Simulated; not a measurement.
MgTe (P6₃/mmc, No. 194; start mp-1017510; another space group than a measured phase of this formula): equilibrium lattice constant a by level of theory

No measured value is used here.

| level (code) | value (Å) |
|---|---|
| LDA | ___ |
| PBE | 4.232 |
| PBEsol | 4.179 |
| PBE-D3(BJ) | 4.158 |

**Question.** Fill in the missing entries.

**Answer.** 
- LDA, value (Å): 4.137

LDA, PBE, PBEsol, PBE-D3(BJ): the relaxation could not lower the start's symmetry, so the cell can be a saddle point above a distorted one. The program's density-functional and Hartree–Fock values are scalar-relativistic unless marked +SOC, with PAW data made under PBE.

A start named mp-… is a Materials Project structure, which can be a computed phase never made.
